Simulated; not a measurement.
Base system: TiC in the rock salt structure (space group Fm-3m, No. 225; a = 4.3331 Å; relaxed with 0.1 eV smearing). Axes: x, y, z lie along the cube axes.

Structures relaxed with PBE (plane waves to 420 eV, PAW, spin-orbit coupling left out).

Base:

Simulated powder pattern, Cu Kα1, λ = 1.54056 Å (kinematic, ideal powder, no thermal factors, no anomalous dispersion; the 10 strongest lines at most, above 2 %, up to 2θ = 90°):

| 2θ (°) | I/Imax (%) | hkl |
|---|---|---|
| 35.87 | 87 | (111) |
| 41.65 | 100 | (200) |
| 60.37 | 57 | (220) |
| 72.26 | 30 | (311) |
| 76.02 | 18 | (222) |

After one change:

Simulated powder pattern, Cu Kα1, λ = 1.54056 Å (kinematic, ideal powder, no thermal factors, no anomalous dispersion; the 10 strongest lines at most, above 2 %, up to 2θ = 90°):

```csv
2θ (°),I/Imax (%)
35.45,67
36.30,63
41.65,50
41.67,100
59.25,15
60.39,57
61.53,13
71.51,15
73.07,14
75.02,14
```

### Question
Name the change that was made.
A. tensor shear ε_xy = +1.43 %
B. tensor shear ε_xy = +1.71 %
C. tensor shear ε_xy = +0.29 %
D. tensor shear ε_xy = +2.00 %

### Answer
B, tensor shear ε_xy = +1.71 %. Its volume per atom is 10.17 Å³ against 10.17 Å³, and its space group is Immm (No. 71).

The cells carry an imposed strain or load. No phonon test of stability was made. All final runs are without spin polarisation.

The program is a first-principles code.
